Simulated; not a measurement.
A self-consistent single point of Mo2N (I4_1/amd, 6 atoms in the cell) with the unnamed code.

Method of the run: LDA (PW92) with spin-orbit coupling, PAW files made with PBE (plane waves; the unnamed code).

```
Mo2N
1.0
   -2.14864     2.14864     4.01405
    2.14864    -2.14864     4.01405
    2.14864     2.14864    -4.01405
Mo N
4 2
Cartesian
  0.00000   2.14864   3.90936
  0.00000   0.00000   1.90234
  0.00000   0.00000   6.12576
  0.00000   2.14864   0.10469
  2.14864   0.00000   2.00702
  0.00000   0.00000   4.01405
```

Reference input (self-consistent single point, DFT, LDA (PW92), plane waves, PAW files made with PBE): basis.ecutwfc = 30.9 Ry; kpoints.mp_grid.grid = 7 7 7; hamiltonian.xc = lda; hamiltonian.pseudopotentials = {kind: paw} (the program's default PAW files); scf.occupations.method = fermi_dirac; scf.occupations.width = 0.0073 Ry. This run's input differs from it in these lines:

Unnamed-code input:
```diff
@@ -18,3 +18,6 @@
   xc: lda
-  pseudopotentials: { paw: { folder: ./paw }, kind: paw }
+  pseudopotentials: { paw: { folder: ./paw }, kind: paw_fr }
+magnetization:
+  noncollinear: true
+  spin_orbit: true
 scf:
```

Log, with long lists cut:

```
SCF iter   1: F=—  HF=-20129.989397 eV  |F-HF|=—  |Δ(HF+E_count)|=         —  Δρ=1.18e-1  dr2=1.19e1  dr2_m=0.00e0 (ungated)  ethr=3.10e-3  |M|=0.00e0 ∫|m|=0.00e0 μB  |m|>n=0.0e0 m-floor=0.0e0 τ_xc=0.0e0  β_m=0.30  ⟨swp⟩=5.3  Hψ=7087  notcnv=0
all-band conjugate gradients solve this SCF's bands
preconditioner: auto → Kerker (q_TF=auto, 2.676 Å⁻¹)
spin=Noncollinear: Kerker preconditioning applied to the charge; magnetization (m_x, m_y, m_z) channels mix plain (no charge-response kernel on spin).
   [... lines left out ...]
SCF iter   7: F=—  HF=-20126.253020 eV  |F-HF|=—  |Δ(HF+E_count)|=   7.57e-5  Δρ=5.51e-5  dr2=2.47e-6  dr2_m=0.00e0 (ungated)  ethr=1.24e-7  |M|=0.00e0 ∫|m|=0.00e0 μB  |m|>n=0.0e0 m-floor=0.0e0 τ_xc=0.0e0  β_m=0.98  ⟨swp⟩=2.0  Hψ=2327  notcnv=0
SCF iter   8: F=-20126.253020 eV  HF=-20126.253020 eV  |F-HF|=9.88e-9  |Δ(HF+E_count)|=   2.59e-7  Δρ=8.12e-6  dr2=3.33e-8  dr2_m=0.00e0 (ungated)  ethr=1.52e-10  |M|=0.00e0 ∫|m|=0.00e0 μB  |m|>n=0.0e0 m-floor=0.0e0 τ_xc=0.0e0  ⟨swp⟩=5.0  Hψ=6869  notcnv=0
SCF 1 converged in 8 iterations: F = -20126.253020 eV  dr2 = 3.33e-8
Magnetization: |M| = 0.0000 μB,  M = (+0.0000, +0.0000, +0.0000) μB
Absolute magnetization: 0.0000 μB (∫|m|)
  site 0: m = (+0.0000, +0.0000, +0.0000) μB, |m| = 0.0000 μB  (R = 0.87 Å)
  site 1: m = (+0.0000, +0.0000, +0.0000) μB, |m| = 0.0000 μB  (R = 0.87 Å)
  site 2: m = (+0.0000, +0.0000, +0.0000) μB, |m| = 0.0000 μB  (R = 0.87 Å)
  site 3: m = (+0.0000, +0.0000, +0.0000) μB, |m| = 0.0000 μB  (R = 0.87 Å)
  site 4: m = (+0.0000, +0.0000, +0.0000) μB, |m| = 0.0000 μB  (R = 0.87 Å)
  site 5: m = (+0.0000, +0.0000, +0.0000) μB, |m| = 0.0000 μB  (R = 0.87 Å)
Free energy (F): -20126.253020 eV
Internal energy: -20126.113104 eV  (E = F + TS)
E sigma→0 (E₀):  -20126.183062 eV
Entropy (-TS):   -0.139916 eV (-23.319 meV/atom)
Fermi energy:    19.981543 eV
   [... lines left out ...]
  atom   6  N      0.00000000     0.00000000     0.00000000
--- Stress (GPa, compression-positive) ---
      -20.368193      -0.000000      -0.000000
       -0.000000     -20.368193      -0.000000
        0.000000       0.000000     -20.121434
  P = ⅓ Tr σ = -20.2859 GPa (-202.859 kbar)
  The stress holds the Pulay correction. Without it, at fixed plane waves, as pw.x and ABINIT print it: P = -20.4814 GPa
```

The run converged in 8 iterations. Against the reference run the pressure moves little (-20.33 to -20.29 GPa) and the largest force moves little (0.417 to 0.414 eV/Å).

The starting cell comes from a database of computed structures (which also holds hypothetical and non-ambient phases and stackings), without a prior relaxation at this level. Its lattice was rescaled by a random factor within 2.5 % of one. With a pressure of about -20 GPa the cell is away from its equilibrium volume at this level. The unnamed code's pressure includes its estimate of the finite-basis (Pulay) stress.
